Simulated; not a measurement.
**KBr: response to strain**

Take KBr in the rock salt structure (space group Fm-3m, No. 225; a = 6.549 Å) as the base. Axes: x, y, z lie along the cube axes.

Strains are applied to the cell and any free atomic positions relax; under biaxial strain the out-of-plane vector relaxes too.

All numbers come from PBEsol (plane waves to 420 eV, PAW, no spin-orbit coupling).

Candidates:
(a) biaxial strain +0.50 %, plane normal [001], relaxed out of plane
(b) biaxial strain +1.50 %, plane normal [001], relaxed out of plane
(c) biaxial strain −1.50 %, plane normal [001], relaxed out of plane

Q: Order them by out-of-plane strain, highest first.

A: (c) biaxial strain −1.50 %, plane normal [001], relaxed out of plane (+0.42 %), (a) biaxial strain +0.50 %, plane normal [001], relaxed out of plane (-0.10 %), (b) biaxial strain +1.50 %, plane normal [001], relaxed out of plane (-0.37 %)

No phonon test of stability was made.

The program is a code for electronic structure.
